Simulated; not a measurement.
**A computed series for K2Se: response to strain**

Start from K2Se in the anti-fluorite structure (space group Fm-3m, No. 225; a = 7.610 Å).

Strains are applied to the cell and any free atomic positions relax.

Level of theory: Kohn–Sham DFT with the PBEsol functional, run with PAW and 420 eV plane waves, spin-orbit coupling left out.

Notes on the quantities. energy relative to the base: free energy F.

| isotropic strain (%) | energy relative to the base (meV/atom) |
|---|---|
| -3 | 18.2 |
| -2.5 | 12.4 |
| -2 | 7.8 |
| -1.5 | ? |
| -1 | 1.9 |
| -0.5 | 0.5 |
| 0 | 0.0 |
| 1.5 | 3.7 |
| 2.5 | 10.2 |

Question: Fit ΔE = Aε² + Bε³ (ε in %) to the rows shown and predict the withheld row.

Answer: Least squares on the printed values gives A = 1.81 and B = -0.072 meV/atom (largest residual 0.1 meV/atom); this predicts 4.3 meV/atom, and the run gives 4.4 meV/atom, in agreement.

Stability against distortions was not tested.
